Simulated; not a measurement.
**Response to strain in CaO**

Base system: CaO in the rock salt structure (space group Fm-3m, No. 225; a = 4.767 Å). Axes: x, y, z lie along the cube axes.

Strains are applied to the cell and any free atomic positions relax; under biaxial strain the out-of-plane vector relaxes too.

Levels (PAW): PBEsol (420 eV, spin-orbit coupling left out); r2SCAN (500 eV, no spin-orbit coupling); HSE06 (420 eV, spin-orbit coupling left out).

Band gaps by level, all at the geometries relaxed with PBEsol:

```json
[
 {"case": "base", "PBEsol": "3.54 eV", "r2SCAN": "4.19 eV", "HSE06": "5.31 eV"},
 {"case": "biaxial strain +1.53 %, plane normal [110], relaxed out of plane", "PBEsol": "3.49 eV", "r2SCAN": "4.13 eV", "HSE06": "5.25 eV"},
 {"case": "isotropic strain −2.76 %", "PBEsol": "3.48 eV", "r2SCAN": "4.15 eV", "HSE06": "5.28 eV"},
 {"case": "isotropic strain −0.16 %", "PBEsol": "3.54 eV", "r2SCAN": "4.19 eV", "HSE06": "5.31 eV"},
 {"case": "strain tensor (xx, yy, zz, yz, xz, xy) = (−0.71, −1.73, −0.43, +0.90, +1.53, +0.75) %", "PBEsol": "3.45 eV", "r2SCAN": "4.10 eV", "HSE06": "5.22 eV"}
]
```

A biaxial case was relaxed in a doubled cell and then solved in the primitive one. Single points use the geometry relaxed with PBEsol. HSE06 gaps are upper bounds (no full band path). No phonon test of stability was made. The base started in Cmce and relaxed to Fm-3m at this level.
